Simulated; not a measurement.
Start from ZrS2 in the CdI2 type structure (space group P-3m1, No. 164; a = 3.635 Å, c = 5.720 Å; layered, stacked along the Cartesian z axis).

Structures relaxed with Kohn–Sham DFT with the PBE-D3(BJ) functional, run with PAW and 420 eV plane waves, no SOC.

Base:

Simulated powder pattern, Mo Kα, λ = 0.71073 Å (kinematic, ideal powder, no thermal factors, no anomalous dispersion; the 14 strongest lines at most, above 2 %, up to 2θ = 40°):

```tsv
2θ (°)	I/Imax (%)	hkl
7.12	65	(001)
12.96	20	(100)
14.81	100	(011)
19.33	63	(102)
22.55	32	(110)
23.68	19	(111)
25.17	21	(103)
27.09	18	(201)
29.87	17	(022)
31.35	9.5	(113)
34.05	8.1	(023)
35.53	15	(121)
36.87	14	(114)
37.75	16	(212)
```

Perturbation: the cell is scaled by 1.0200 in all directions; the atoms relax in the strained cell.

### Question
How do the reflections move or split?

### Answer

Simulated powder pattern, Mo Kα, λ = 0.71073 Å (kinematic, ideal powder, no thermal factors, no anomalous dispersion; the 14 strongest lines at most, above 2 %, up to 2θ = 40°):

```csv
2θ (°),I/Imax (%),hkl
6.98,73,(001)
12.71,20,(100)
14.52,100,(011)
18.95,65,(012)
22.10,33,(110)
23.21,21,(111)
24.67,24,(103)
26.55,18,(201)
29.27,18,(202)
30.72,7.7,(113)
33.36,9.4,(023)
34.81,15,(121)
36.12,14,(114)
36.98,17,(122)
```

The indices refer to the base's conventional cell; one index is shown for lines that coincide.

Stability against distortions was not tested.
